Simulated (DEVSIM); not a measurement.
System: Ni/ZrO2/p-GaSb capacitor, at 300 K.

```
layer (left to right)  material  thickness (nm)  Na (cm⁻³)
---------------------  --------  --------------  ---------
1                          ZrO2            2.20          -
2                          GaSb            1100       3e17
```

Metal gate on the left, work function 5.1 eV. Fixed charge at the semiconductor interface 0 cm⁻² (in units of +e); no interface traps.

The device is made up for the run: typed textbook-type constants, with dimensions and the other settings drawn at random. Values at 300 K.

| parameter | ZrO2 | GaSb |
|---|---|---|
| gap (eV) | 5.7 | 0.726 |
| affinity (eV) | 2.6 | 4.06 |
| permittivity | 25 | 15.7 |
| Nc (cm⁻³) | - | 2.1e17 |
| Nv (cm⁻³) | - | 1.8e19 |

Model (solved in DEVSIM): 1D Poisson equation in equilibrium, Boltzmann statistics, complete ionisation; no quantum confinement or tunnelling. Metal contacts follow the ideal Schottky-Mott rule: no Fermi-level pinning, no interface dipoles.

The substrate doping was swept, all else fixed.

```csv
substrate doping (cm^-3),flat-band voltage (V),minimum of the low-frequency capacitance (μF/cm²)
1.5e16,0.50,0.0699
3e16,0.48,0.0940
6e16,0.46,0.128
1.5e17,0.44,0.189
3e17,0.42,0.258
6e17,0.40,0.347
```

From the first row to the last the flat-band voltage goes from 0.50 to 0.40. From the first row to the last the minimum of the low-frequency capacitance goes from 0.0699 to 0.347.
